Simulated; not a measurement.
**(CdS)6/(LiBr)6 rock salt (001) superlattice on BaO (CdS held in this type, which need not be the stable form)**

A (001) superlattice of 6 layers of CdS and 6 of LiBr (both in the rock salt type), in-plane lattice that of BaO; the cell holds Cd6S6Li6Br6 (CdS held in this type, which need not be the stable form). Offsets are the edge of LiBr less that of CdS.

Levels used, each named beside its values: PBE (plane waves to 420 eV, PAW); HSE06 (plane waves to 420 eV, PAW). Geometries and values that name no level are of the first. No spin–orbit coupling; PBE gaps are too small against experiment. Its k-point mesh 8×8×1, Fermi–Dirac width 0.01 eV. HSE06 ran on meshes of its own (5×5×4); its edges and gaps are taken over the mesh and over extra points off it, mostly where PBE has its edges.

| Property | Value |
|---|---|
| period | 32.89 Å |
| in-plane lattice vector | 3.941 Å |
| strain of bulk CdS held on this lattice, in plane and along the normal | +1.43 %, then -1.15 % |
| strain of bulk LiBr held on this lattice, in plane and along the normal | +1.16 %, then -0.93 % |
| PBE gap of the superlattice over the mesh and listed points off it | 0.51 eV |
| valence offset, LiBr less CdS (PBE) | -1.31 eV |
| valence offset, LiBr less CdS (HSE06 edges on the PBE line-up) | -1.53 eV |

```yaml
crystal:
  lattice:
    - [3.94120, 0.00000, 0.00000]
    - [0.00000, 3.94120, 0.00000]
    - [0.00000, 0.00000, 32.89410]
  atoms:
    - { symbol: Cd, position: [0.00000, 0.00000, 0.00419] }
    - { symbol: S, position: [0.50000, 0.50000, 0.00090] }
    - { symbol: Cd, position: [0.50000, 0.50000, 0.08330] }
    - { symbol: S, position: [0.00000, 0.00000, 0.08500] }
    - { symbol: Cd, position: [0.00000, 0.00000, 0.16764] }
    - { symbol: S, position: [0.50000, 0.50000, 0.16671] }
    - { symbol: Cd, position: [0.50000, 0.50000, 0.24903] }
    - { symbol: S, position: [0.00000, 0.00000, 0.24996] }
    - { symbol: Cd, position: [0.00000, 0.00000, 0.33336] }
    - { symbol: S, position: [0.50000, 0.50000, 0.33167] }
    - { symbol: Cd, position: [0.50000, 0.50000, 0.41248] }
    - { symbol: S, position: [0.00000, 0.00000, 0.41576] }
    - { symbol: Li, position: [0.00000, 0.00000, 0.49548] }
    - { symbol: Br, position: [0.50000, 0.50000, 0.50120] }
    - { symbol: Li, position: [0.50000, 0.50000, 0.58547] }
    - { symbol: Br, position: [0.00000, 0.00000, 0.58349] }
    - { symbol: Li, position: [0.00000, 0.00000, 0.66610] }
    - { symbol: Br, position: [0.50000, 0.50000, 0.66704] }
    - { symbol: Li, position: [0.50000, 0.50000, 0.75056] }
    - { symbol: Br, position: [0.00000, 0.00000, 0.74962] }
    - { symbol: Li, position: [0.00000, 0.00000, 0.83120] }
    - { symbol: Br, position: [0.50000, 0.50000, 0.83317] }
    - { symbol: Li, position: [0.50000, 0.50000, 0.92118] }
    - { symbol: Br, position: [0.00000, 0.00000, 0.91546] }
```
